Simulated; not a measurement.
**What H interstitial (started 1.63 Å from the nearest host atom), symmetric start does to Ir**

Consider an 8-atom supercell of Ir in the fcc (Cu type) structure (space group Fm-3m, No. 225; a = 3.845 Å) at its relaxed geometry.

Now apply this change: one H atom is added in an open site, starting 1.63 Å from the nearest host atom, atoms relaxed at fixed cell.

Calculations: r2SCAN, PAW, 500 eV (no spin-orbit coupling), earlier PAW set. Γ-centred 8×8×8 mesh, Fermi–Dirac width 0.05 eV.

The pressure rises by 8.6 GPa to 8.9 GPa and the largest displacement of a host atom from its site in the perfect cell comes out as 0.03 Å. The final site of the added atom comes out as 6 Ir at 1.94–1.97 Å (octahedral).

The cell is small, so the values are those of an ordered compound at a high defect concentration; dilute-limit values will differ. The defect started on the symmetric site and kept its symmetry, so it may sit on a saddle. The final runs are not spin-polarised. The defect cell is not spin-polarised.
